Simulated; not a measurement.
Starting structure for the (100) surface of germanium, 2 pairs of surface atoms bonded, no caps (bottom of the slab: built like the top, H on every dangling bond, free).

```xyz
40
Lattice="8.1459 0.0000 0.0000 0.0000 8.1459 0.0000 0.0000 0.0000 29.5000" Properties=species:S:1:pos:R:3 pbc="T T T"
Ge     0.0000     7.3574     9.5945
Ge     0.0000     4.8614     9.5945
Ge     4.0729     7.3574     9.5945
Ge     4.0729     4.8614     9.5945
Ge     2.0365     4.0729    11.0345
Ge     2.0365     0.0000    11.0345
Ge     6.1094     4.0729    11.0345
Ge     6.1094     0.0000    11.0345
Ge     2.0365     2.0365    12.4745
Ge     2.0365     6.1094    12.4745
Ge     6.1094     2.0365    12.4745
Ge     6.1094     6.1094    12.4745
Ge     4.0729     6.1094    13.9145
Ge     4.0729     2.0365    13.9145
Ge     0.0000     6.1094    13.9145
Ge     0.0000     2.0365    13.9145
Ge     4.0729     4.0729    15.3545
Ge     4.0729     0.0000    15.3545
Ge     0.0000     4.0729    15.3545
Ge     0.0000     0.0000    15.3545
Ge     6.1094     0.0000    16.7945
Ge     6.1094     4.0729    16.7945
Ge     2.0365     0.0000    16.7945
Ge     2.0365     4.0729    16.7945
Ge     6.1094     6.1094    18.2345
Ge     6.1094     2.0365    18.2345
Ge     2.0365     6.1094    18.2345
Ge     2.0365     2.0365    18.2345
Ge     0.0000     2.0365    19.6745
Ge     0.0000     6.1094    19.6745
Ge     4.0729     2.0365    19.6745
Ge     4.0729     6.1094    19.6745
Ge     0.7885     0.0000    21.4145
Ge     0.7885     4.0729    21.4145
Ge     3.2845     0.0000    20.8145
Ge     3.2845     4.0729    20.8145
H      0.0000     7.7910     8.0855
H      0.0000     4.4278     8.0855
H      4.0729     7.7910     8.0855
H      4.0729     4.4278     8.0855
```

Method: PBE (plane waves to 420 eV, PAW).

Model: 40-atom slab, 13.3 Å thick at the start with caps and adatoms (thin: gaps and levels are the slab's own), 4x4x1 mesh, Fermi-Dirac 0.025 eV, dipole correction, 4 atoms held, the rest relaxed; held to the start's symmetry, so lower structures may exist; no spin, no spin-orbit, no U. Held atoms (counted from 1): 17, 18, 19, 20.

Task: Which atoms move most when this structure relaxes, how far, and what energy is gained?

Result: the energy falls by 1.75 eV. In PBE it is, or lies within 0.01 eV a 1x1 cell of, the lowest of the 2 structures of its composition computed so far; larger cells were not tried. Both top dimers tilt the same way here, and the symmetry holds them so; on Ge(100), tilts that alternate along the dimer row, which this cell has room for, are known to lie lower. Moves over a fifth of the largest (Å, atoms counted from 1):

```json
[
 {"atom": "Ge35", "Δx": "-0.45", "Δy": "0.00", "Δz": "-0.31"},
 {"atom": "Ge36", "Δx": "-0.45", "Δy": "0.00", "Δz": "-0.31"},
 {"atom": "Ge33", "Δx": "-0.33", "Δy": "-0.01", "Δz": "-0.08"},
 {"atom": "Ge34", "Δx": "-0.33", "Δy": "0.01", "Δz": "-0.08"},
 {"atom": "H37", "Δx": "0.02", "Δy": "0.11", "Δz": "0.21"},
 {"atom": "H38", "Δx": "0.02", "Δy": "-0.11", "Δz": "0.21"},
 {"atom": "H39", "Δx": "-0.02", "Δy": "0.11", "Δz": "0.22"},
 {"atom": "H40", "Δx": "-0.02", "Δy": "-0.11", "Δz": "0.22"},
 {"atom": "Ge29", "Δx": "0.09", "Δy": "0.00", "Δz": "0.15"},
 {"atom": "Ge1", "Δx": "0.01", "Δy": "0.02", "Δz": "0.16"},
 {"atom": "Ge2", "Δx": "0.01", "Δy": "-0.02", "Δz": "0.16"},
 {"atom": "Ge3", "Δx": "-0.01", "Δy": "0.02", "Δz": "0.17"},
 {"atom": "Ge4", "Δx": "-0.01", "Δy": "-0.02", "Δz": "0.17"},
 {"atom": "Ge27", "Δx": "-0.09", "Δy": "0.00", "Δz": "-0.12"},
 {"atom": "Ge30", "Δx": "0.09", "Δy": "0.00", "Δz": "0.12"},
 {"atom": "Ge10", "Δx": "0.00", "Δy": "0.00", "Δz": "0.14"},
 {"atom": "Ge26", "Δx": "0.05", "Δy": "0.00", "Δz": "0.13"},
 {"atom": "Ge11", "Δx": "0.00", "Δy": "0.00", "Δz": "-0.13"},
 {"atom": "Ge5", "Δx": "0.00", "Δy": "0.12", "Δz": "0.01"},
 {"atom": "Ge6", "Δx": "0.00", "Δy": "-0.12", "Δz": "0.01"},
 {"atom": "Ge7", "Δx": "0.00", "Δy": "0.11", "Δz": "-0.02"},
 {"atom": "Ge8", "Δx": "0.00", "Δy": "-0.11", "Δz": "-0.02"},
 {"atom": "Ge28", "Δx": "-0.09", "Δy": "0.00", "Δz": "-0.07"}
]
```

Path of the relaxation:

| step | E − E_final (eV) | largest force component (eV/Å) |
|---|---|---|
| 1 | 1.748 | 1.013 |
| 2 | 0.370 | 0.568 |
| 3 | 0.099 | 0.290 |
| 4 | 0.019 | 0.177 |
| 5 | 0.002 | 0.033 |
| 6 | 0.000 | 0.020 |
